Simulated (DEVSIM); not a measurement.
Device: TiN/HfO2/p-Si capacitor, at 300 K.

| layer (left to right) | material | thickness (nm) | Na (cm⁻³) |
|---|---|---|---|
| 1 | HfO2 | 12.0 | - |
| 2 | Si | 2600 | 4.7e16 |

Metal gate on the left, work function 4.7 eV. Fixed charge at the semiconductor interface 1.4e11 cm⁻² (in units of +e); no interface traps.

The device is made up for the run: typed textbook-type constants, with dimensions and the other settings drawn at random. Values at 300 K.

| parameter | HfO2 | Si |
|---|---|---|
| gap (eV) | 5.7 | 1.124 |
| affinity (eV) | 2.5 | 4.05 |
| permittivity | 22 | 11.7 |
| Nc (cm⁻³) | - | 2.86e19 |
| Nv (cm⁻³) | - | 3.1e19 |

Model (solved in DEVSIM): 1D Poisson equation in equilibrium, Boltzmann statistics, complete ionisation; no quantum confinement or tunnelling. Metal contacts follow the ideal Schottky-Mott rule: no Fermi-level pinning, no interface dipoles.

The gate work function was swept, all else fixed.

```csv
gate work function (eV),flat-band voltage (V),threshold voltage (band bending 2φF) (V)
4.4,-0.62,0.24
4.55,-0.47,0.39
4.7,-0.32,0.54
4.85,-0.17,0.69
5,-0.02,0.84
```

From the first row to the last the flat-band voltage goes from -0.62 to -0.02. From the first row to the last the threshold voltage (band bending 2φF) goes from 0.24 to 0.84.
